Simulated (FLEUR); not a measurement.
Worked example: self-consistent single point of CsCl (Pm-3m, 2 atoms in the cell) in FLEUR.

Computed with LDA (Perdew-Zunger), all-electron FLAPW (FLEUR), scalar-relativistic valence run with FLEUR.

```xyz
2
Lattice="4.1159 0.0000 0.0000 0.0000 4.1159 0.0000 0.0000 0.0000 4.1159" Properties=species:S:1:pos:R:3 pbc="T T T"
Cs     0.0000     0.0000     0.0000
Cl     2.0580     2.0580     2.0580
```

Reference input (self-consistent single point, DFT, PBE, all-electron FLAPW (FLEUR), scalar-relativistic valence): Kmax = 3.8 1/bohr; GmaxXC = 15.2 1/bohr; xcFunctional = pbe; jspins = 1; l_soc = F; mode = hist; fermiSmearingEnergy = 0.00036749 Htr; mesh (inpgen div1-3) = 4 4 4; inpgen gamma flag = true; Gmax = 15.2 1/bohr; numbands = 0; maxIterBroyd = 40. This run's input differs from it in these lines:

```diff
@@ -14,2 +14,3 @@
 &comp jspins=1 /
+&exco xctyp='pz' /
 &kpt div1=4 div2=4 div3=4 gamma=t /
@@ -26,3 +27,3 @@
       <coreElectrons ctail="T" frcor="F" kcrel="0" coretail_lmax="0"/>
-      <xcFunctional name="pbe" relativisticCorrections="F"/>
+      <xcFunctional name="pz" relativisticCorrections="F"/>
       <magnetism jspins="1"/>
```

The program printed (abridged):

```
 Iteration:     1   Distance:       4.69918742 me/bohr^3
 Iteration:     2   Distance:       4.14915745 me/bohr^3
 Iteration:     3   Distance:       1.79785100 me/bohr^3
 Iteration:     4   Distance:       1.44842537 me/bohr^3
 Iteration:     5   Distance:       0.43495696 me/bohr^3
   [... 5 lines left out ...]
 Iteration:    11   Distance:       0.00014607 me/bohr^3
 Iteration:    12   Distance:       0.00013678 me/bohr^3
 Iteration:    13   Distance:       0.00002784 me/bohr^3
 Iteration:    14   Distance:       0.00000084 me/bohr^3
 Run finished successfully
 Stop message:
   Structural relaxation: Done

[file out, last iteration]
             iter=     15
[...]
          total density-effective poten   -1.3784061621E+04
          total charge density-energy d   -2.1348622146E+02
 Updated energy parameters for spin:           1
[...]
 fermi energy and band-weighting factors:

[...]
FERMIE:
          first approx. to ef    (T=0)  :   0.084165 htr   (energy of the highest occ. eigenvalue)
          number of occ. states  (T=0)  :         80
          first approx. to seigv (T=0)  :  -2.406046 htr
          sum of weights of occ. states :   8.000000
          sum of semicore charge        :   0.000000 e
FERHIS:  Fermi-Energy by histogram:
          bandgap                     :   0.183278 htr
   [... lines left out ...]
          charge neutrality (T=0)     :   0.000000    (zero if the highest occ. eigenvalue is "entirely" occupied)
 Direct bandgap for spin            1 :   0.18327823169115520       Htr
 ---->    free energy=                     -8244.5437964381 htr
   [... lines left out ...]
      extrapolation for T->0
 ---->    total electron energy=           -8244.5437964381 htr
 ***** TOTAL FORCES ON ATOMS *****
 TOTAL FORCE FOR ATOM TYPE=  1  X=  0.000   Y=  0.000   Z=  0.000
                       FX_TOT= 0.000000 FY_TOT= 0.000000 FZ_TOT= 0.000000
 TOTAL FORCE FOR ATOM TYPE=  2  X=  3.889   Y=  3.889   Z=  3.889
                       FX_TOT= 0.000000 FY_TOT= 0.000000 FZ_TOT= 0.000000
 Structural relaxation: Done
```

The run converged in 14 iterations. FLEUR gives forces in its relaxation mode, with a further iteration, so its stop message speaks of a relaxation. Against the reference run the gap on the mesh goes from 5.403 to 4.987 eV.

The starting cell comes from a database of computed structures (which also holds hypothetical and non-ambient phases and stackings), without a prior relaxation at this level. Its lattice was rescaled by a random factor within 2.5 % of one. Values depend on the basis (sphere radii, cutoffs, local orbitals), which need not be converged.
